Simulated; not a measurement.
A structure of hcp Zr (1 0 0) on 4H silicon carbide (0 0 1) (film strained to the substrate, started from cuts of the bulks and a machine-learned relaxation; slabs Si16C16 and Zr8, which can lie off the formulas) off equilibrium:

```xyz
40
Lattice="5.3591 0.0000 -0.1334 0.0000 3.0941 0.0587 0.3175 -0.7654 30.5004" Properties=species:S:1:pos:R:3 pbc="T T T"
Si     2.1918     1.8260     3.3800
Si     4.8709     0.2792     3.2843
Si     2.3031     1.7576     8.4393
Si     4.9826     0.2105     8.3434
Si     1.3501     0.2405     5.9050
Si     4.0290     1.7874     5.8679
Si     3.0465     0.3278     0.7948
Si     0.3678     1.8752     0.8906
C      2.2278     1.7989     5.2647
C      4.9075     0.2517     5.1687
C      2.1342     1.8893     0.0899
C      4.8141     0.3425    -0.0047
C      1.3940     0.2214     7.7955
C      4.0735     1.7684     7.7584
C      3.0695     0.2915     2.6650
C      0.3896     1.8388     2.7616
Si     2.4291     1.6900    13.4942
Si     5.1083     0.1428    13.4000
Si     2.5295     1.5827    18.5501
Si     5.2088     0.0368    18.4564
Si     1.5860     0.0958    16.0039
Si     4.2663     1.6424    15.9671
Si     3.2603     0.1799    10.9178
Si     0.5807     1.7270    11.0148
C      2.4658     1.6551    15.3998
C      5.1459     0.1079    15.3052
C      2.3508     1.7378    10.3320
C      5.0309     0.1908    10.2361
C      1.6201     0.0474    17.9238
C      4.3008     1.5947    17.8867
C      3.3068     0.1548    12.8150
C      0.6269     1.7018    12.9121
Zr     0.7712     1.5028    20.8063
Zr     3.4493    -0.0448    20.7081
Zr     1.4575     2.9413    23.5215
Zr     4.1372     1.3931    23.4207
Zr     0.6628     1.2620    26.2616
Zr     3.3431    -0.2828    26.1625
Zr     1.5310     2.7069    29.0371
Zr     4.2110     1.1601    28.9411
```

These are PBE (plane waves to 420 eV, PAW) values and carry that method's errors. No spin–orbit coupling; the runs are not spin-polarised. Its k-point mesh 5×8×1, Fermi–Dirac width 0.05 eV.

Q: What forces act on the atoms (eV/Å, in the order given), and what is the pressure?

A: 
```csv
atom,Fx,Fy,Fz
Si1,-0.027,0.036,-0.631
Si2,-0.009,0.034,-0.636
Si3,-0.001,0.022,-0.010
Si4,0.008,0.023,-0.011
Si5,-0.007,0.033,-0.210
Si6,0.014,0.033,-0.216
Si7,-0.070,0.039,-1.440
Si8,-0.090,0.037,-1.418
C9,0.025,-0.008,0.162
C10,0.016,-0.006,0.171
C11,0.095,-0.014,1.878
C12,0.087,-0.016,1.861
C13,0.015,-0.024,0.126
C14,0.012,-0.024,0.127
C15,0.041,-0.006,0.771
C16,0.054,-0.007,0.758
Si17,-0.026,-0.011,0.210
Si18,-0.020,-0.011,0.186
Si19,-0.015,-0.028,-0.086
Si20,-0.002,-0.045,-0.104
Si21,0.028,-0.023,0.345
Si22,-0.002,-0.014,0.343
Si23,-0.003,0.009,0.031
Si24,-0.010,0.009,0.024
C25,-0.006,-0.005,-0.521
C26,-0.028,-0.007,-0.538
C27,0.004,-0.028,-0.073
C28,-0.006,-0.029,-0.074
C29,0.005,0.036,-1.078
C30,-0.014,0.046,-1.075
C31,-0.005,-0.026,-0.074
C32,-0.005,-0.025,-0.081
Zr33,-0.031,-0.032,1.404
Zr34,-0.026,-0.033,1.407
Zr35,0.067,-0.001,0.091
Zr36,0.068,0.011,0.097
Zr37,-0.036,0.007,-0.008
Zr38,-0.040,-0.005,-0.005
Zr39,-0.026,0.026,-0.851
Zr40,-0.035,0.026,-0.851
```

Pressure: 2.27 GPa.
